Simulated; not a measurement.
The parent structure is CaMg₂Bi₂ (space group P-3m1, No. 164; a = 4.7347 Å, c = 7.5977 Å).

The values are results of PBEsol (plane waves to 420 eV, PAW, no SOC), not measurements.

For the base:

Gap between the host's bands: 0.52 eV
Gap character: direct at Γ

It is then changed as follows: 0.442 holes added to each cell, a density of 3.0×10^21 cm⁻³, with a uniform compensating background at fixed cell and a 300 K Fermi–Dirac width.

What happens to the gap between the host's bands, Fermi level from band edge, largest internal atomic displacement and gap character?

The gap between the host's bands rises by 0.07 eV (0.52 eV → 0.59 eV); the Fermi level relative to the doped band's edge (positive inside the band; to 0.05 eV) is +0.65 eV; the largest internal atomic displacement comes out as 0.014 Å; the gap character stays direct at Γ.

Charged cell with a jellium background: band edges are those of the host's band count, energies are not comparable with the neutral cell, and many-body gap narrowing is missing. With Bi present, leaving out spin-orbit coupling can change the band edges. No phonon test of stability was made.

The program is a first-principles code.
